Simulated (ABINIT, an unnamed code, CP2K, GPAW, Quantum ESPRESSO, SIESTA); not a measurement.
**AlRu (Pm, 2 atoms in the cell) computed with different codes at matched settings**

Self-consistent single point, at a second geometry (atoms moved at random). First geometry:

```
CELL_PARAMETERS angstrom
      2.98250     0.00000     0.00000
      0.00000     2.98250     0.00000
      0.00000     0.00000     2.98250
ATOMIC_POSITIONS crystal
  Al 0.00000 0.00000 0.00000
  Ru 0.50000 0.50000 0.50000
```

Second geometry:
```xyz
2
Lattice="2.9825 0.0000 0.0000 0.0000 2.9825 0.0000 0.0000 0.0000 2.9825" Properties=species:S:1:pos:R:3 pbc="T T T"
Al    -0.0218    -0.0089     0.0002
Ru     1.5131     1.5002     1.4911
```

Shared settings, as the unnamed code writes them: kpoints.mp_grid.grid = 11 11 11; scf.occupations.method = gaussian; scf.occupations.width = 0.05 eV. Potentials and cutoffs stand in the table.

| code | model | ΔF from the first geometry (meV/atom) | pressure (GPa) | largest force (eV/Å) | cutoff |
|---|---|---|---|---|---|
| SIESTA | GGA PBE, numerical atomic orbitals DZP, PseudoDojo PBE standard norm-conserving potentials (rewritten from UPF to PSML) | 4.9 | 2.48 | 0.421 | grid 300 Ry |
| unnamed code | PBE, default PAW files | 4.5 | 4.70 | 0.383 | 420 eV |
| CP2K | PBE, GPW, DZVP-MOLOPT-SR-GTH basis, GTH-PBE potentials (GTH_POTENTIALS) | 4.6 | 4.52 | 0.389 | grid 500 Ry |
| ABINIT | PBE, PAW (JTH v2.0 PBE PAW) | 4.5 | 4.90 | 0.383 | 571 eV |
| Quantum ESPRESSO | PBE, SSSP 1.1.2 efficiency (PBE) pseudopotentials | 4.5 | 4.45 | 0.382 | 60 Ry |
| GPAW | PBE, GPAW PAW datasets PBE (gpaw-data 1.0.1) | 4.6 | 5.45 | 0.391 | 600 eV |

On the unnamed code's run: spin polarisation is off.

The spread over the programs that give each value: ΔF from the first geometry within 0.4 meV/atom; pressure within 2.97 GPa; largest force within 0.039 eV/Å.

SIESTA and CP2K use small atom-centred bases, whose incompleteness enters pressures, forces and empty levels differently from a plane-wave cutoff. The unnamed code's pressure is given at a fixed set of plane waves, as the other plane-wave codes print theirs; with its correction for the finite basis it is 4.77 GPa. In the pressure, SIESTA (by 2.32) lies more than 1 GPa from the median of the plane-wave programs.

The starting cell comes from a database of computed structures (which also holds hypothetical and non-ambient phases and stackings), without a prior relaxation at this level. For this run, on top of that: atoms moved at random.

Keys are those of the unnamed code.
